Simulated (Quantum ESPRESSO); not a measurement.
Quantum ESPRESSO run on Cd3Pt (I4/mmm, 4 atoms in the cell): zone-centre phonon calculation.

Method: LDA (PZ), PSlibrary PAW (LDA) pseudopotentials (plane waves; Quantum ESPRESSO).

```xyz
4
Lattice="-2.0864 2.0864 4.3373 2.0864 -2.0864 4.3373 2.0864 2.0864 -4.3373" Properties=species:S:1:pos:R:3 pbc="T T T"
Cd     0.0000     2.0864     2.1686
Cd     2.0864     0.0000     2.1686
Cd     0.0000     0.0000     4.3373
Pt     0.0000     0.0000     0.0000
```

Reference input (self-consistent single point, DFT, LDA (PZ), plane waves, PSlibrary PAW (LDA) pseudopotentials): ecutwfc = 45 Ry; ecutrho = 540 Ry; occupations = smearing; smearing = fermi-dirac; degauss = 0.0073499 Ry; potentials = {Cd: Cd.pz-n-kjpaw_psl.1.0.0.UPF, Pt: Pt.pz-n-kjpaw_psl.1.0.0.UPF}; K_POINTS = automatic 5 5 5 0 0 0; conv_thr = 1e-11 Ry; mixing_beta = 0.7. This run's input differs from it in these lines:

```diff
@@ -12,4 +12,4 @@
  ntyp = 2
- ecutwfc = 45
- ecutrho = 540
+ ecutwfc = 22
+ ecutrho = 264
  occupations = 'smearing'
```

Step 2 (ph.x):

```fortran
phonons at the zone centre
&INPUTPH
 prefix = 'Cd3Pt'
 outdir = './work'
 tr2_ph = 1.0d-14
 fildyn = 'dyn.G'
/
0.0 0.0 0.0
```

Step 3 (dynmat.x):

```fortran
&INPUT
 fildyn = 'dyn.G'
 asr = 'simple'
/
```

The program printed (abridged):

Output of step 1:

```
     Self-consistent Calculation

     iteration #  1     ecut=    22.00 Ry     beta= 0.70

     Threshold (ethr) on eigenvalues was too large:
     Diagonalizing with lowered threshold

     total energy              =   -1838.96210218 Ry
     estimated scf accuracy    <       0.27970107 Ry

     iteration #  2     ecut=    22.00 Ry     beta= 0.70

     total energy              =   -1838.98651942 Ry
     estimated scf accuracy    <       0.38033094 Ry

     iteration #  3     ecut=    22.00 Ry     beta= 0.70

     total energy              =   -1839.06093663 Ry
     estimated scf accuracy    <       0.03170755 Ry

   [... 10 blocks of this kind left out ...]

     iteration # 14     ecut=    22.00 Ry     beta= 0.70

     total energy              =   -1839.07158480 Ry
     estimated scf accuracy    <          2.7E-11 Ry

     iteration # 15     ecut=    22.00 Ry     beta= 0.70
     End of self-consistent calculation

     the Fermi energy is    13.0014 ev

!    total energy              =   -1839.07158480 Ry
     estimated scf accuracy    <          9.2E-13 Ry
     smearing contrib. (-TS)   =      -0.00228724 Ry
     internal energy E=F+TS    =   -1839.06929757 Ry

     convergence has been achieved in  15 iterations

     Forces acting on atoms (cartesian axes, Ry/au):

     atom    1 type  1   force =     0.00000000    0.00000000    0.00000000
   [... zero for the other atoms too ...]

     Total force =     0.000000     Total SCF correction =     0.000000

          total   stress  (Ry/bohr**3)                   (kbar)     P=    -4770.80
  -0.03234068  -0.00000000  -0.00000000        -4757.48       -0.00       -0.00
  -0.00000000  -0.03234068  -0.00000000           -0.00    -4757.48       -0.00
  -0.00000000  -0.00000000  -0.03261231           -0.00       -0.00    -4797.44

   JOB DONE.
```

Output of step 2:

```
     Reading xml data from directory:

     ./work/Cd3Pt.save/
     file Cd.pz-n-kjpaw_psl.1.0.0.UPF: wavefunction(s)  5S renormalized
     file Pt.pz-n-kjpaw_psl.1.0.0.UPF: wavefunction(s)  6S 5D renormalized

     G-vector sticks info
     --------------------
     sticks:   dense  smooth     PW     G-vecs:    dense   smooth      PW
     Sum        1923     637    209                36963     7109    1345

     Reading collected, re-writing distributed wavefunctions in ./work/

     Number and degeneracy of irreps per q-point
       N         xq(1)         xq(2)         xq(3)   N irreps
       1   0.000000000   0.000000000   0.000000000       8
        1   2   1   1   1   2   2   2

     Calculation of q =    0.0000000   0.0000000   0.0000000

     phonons at the zone centre

   [... lines left out ...]
     There are    8 irreducible representations

     Representation     1      1 modes -  To be done

     Representation     2      2 modes -  To be done

     Representation     3      1 modes -  To be done

     Representation     4      1 modes -  To be done

     Representation     5      1 modes -  To be done

     Representation     6      2 modes -  To be done

     Representation     7      2 modes -  To be done

     Representation     8      2 modes -  To be done

     Alpha used in Ewald sum =   2.4000
     Representation #   1 mode #   1

     Self-consistent Calculation

      iter #   1   av.it.:  12.4
      thresh= 1.000E-02 alpha_mix =  0.700 |ddv_scf|^2 =  4.478E-06

      iter #   2   av.it.:  20.6
      thresh= 2.116E-04 alpha_mix =  0.700 |ddv_scf|^2 =  6.339E-07

   [... 3 blocks of this kind left out ...]

      iter #   6   av.it.:  20.3
      thresh= 3.869E-08 alpha_mix =  0.700 |ddv_scf|^2 =  3.101E-16
     End of self-consistent calculation

     Convergence has been achieved

     Representation #   2 modes #   2   3

     Self-consistent Calculation

      iter #   1   av.it.:  13.8
      thresh= 1.000E-02 alpha_mix =  0.700 |ddv_scf|^2 =  2.276E-06

      iter #   2   av.it.:  24.2
      thresh= 1.509E-04 alpha_mix =  0.700 |ddv_scf|^2 =  6.204E-07

   [... 3 blocks of this kind left out ...]

      iter #   6   av.it.:  21.8
      thresh= 2.817E-08 alpha_mix =  0.700 |ddv_scf|^2 =  1.409E-16

     End of self-consistent calculation

     Convergence has been achieved

   [... 5 blocks of this kind left out ...]

     Representation #   8 modes #  11  12

     Self-consistent Calculation

      iter #   1   av.it.:  12.7
      thresh= 1.000E-02 alpha_mix =  0.700 |ddv_scf|^2 =  5.102E-07

      iter #   2   av.it.:  23.9
   [... lines left out ...]

     freq (   1-   1) =        -72.7  [cm-1]   --> A_2u X_4' M_4'  I
     freq (   2-   3) =        -49.3  [cm-1]   --> E_u  X_5' M_5'  I
     freq (   4-   4) =         -8.8  [cm-1]   --> A_2u X_4' M_4'  I
     freq (   5-   6) =          7.0  [cm-1]   --> E_u  X_5' M_5'  I
     freq (   7-   7) =         97.1  [cm-1]   --> B_1g X_2  M_2   R
     freq (   8-   9) =        160.1  [cm-1]   --> E_u  X_5' M_5'  I
     freq (  10-  11) =        192.3  [cm-1]   --> E_g  X_5  M_5   R
     freq (  12-  12) =        218.5  [cm-1]   --> A_2u X_4' M_4'  I
   JOB DONE.
```

Output of step 3:

```
     diagonalizing the dynamical matrix ...

 q =      0.00000000     0.00000000     0.00000000
 **************************************************************************
     freq (    1) =      -2.164876 [THz] =     -72.212488 [cm-1]
 ( -0.000000   0.000000    -0.000000   0.000000    -0.429194   0.000000   )
 ( -0.000000   0.000000    -0.000000   0.000000    -0.429194   0.000000   )
 ( -0.000000   0.000000    -0.000000   0.000000    -0.365905   0.000000   )
 (  0.000000   0.000000     0.000000   0.000000     0.705478   0.000000   )
     freq (    2) =      -1.486060 [THz] =     -49.569629 [cm-1]
 (  0.471583   0.000000    -0.017969   0.000000     0.000000   0.000000   )
 (  0.471583   0.000000    -0.017969   0.000000    -0.000000   0.000000   )
   [... lines left out ...]
 ( -0.000000   0.000000     0.000000   0.000000     0.000000   0.000000   )
     freq (   12) =       6.556751 [THz] =     218.709656 [cm-1]
 (  0.000000   0.000000     0.000000   0.000000    -0.392499   0.000000   )
 (  0.000000   0.000000     0.000000   0.000000    -0.392499   0.000000   )
 (  0.000000   0.000000    -0.000000   0.000000     0.831369   0.000000   )
 (  0.000000   0.000000     0.000000   0.000000    -0.026721   0.000000   )
 **************************************************************************
```

The self-consistent cycle converged in 15 iterations, but the cutoff of 22 Ry is far too low for these potentials. The total energy and pressure below are artefacts of the small basis (at 45 Ry the same cell gives -25061.65 eV and -10 GPa), and the frequencies, imaginary ones included, are not shown to be converged and don't settle whether the structure is stable.

Summary of the result:
* **Free energy E − TS**: -25021.8436 eV
* **Fermi level (on the code's own zero)**: 13.00 eV
* **Pressure**: -477.08 GPa
* **Zone-centre frequencies (cm⁻¹; negative means imaginary)**: -72, -50, -50, 0, 0, 0, 98, 160, 160, 192, 192, 219

The starting cell comes from a database of computed structures (which also holds hypothetical and non-ambient phases and stackings), without a prior relaxation at this level. Its lattice was rescaled by up to half a per cent. Spin polarisation is off.
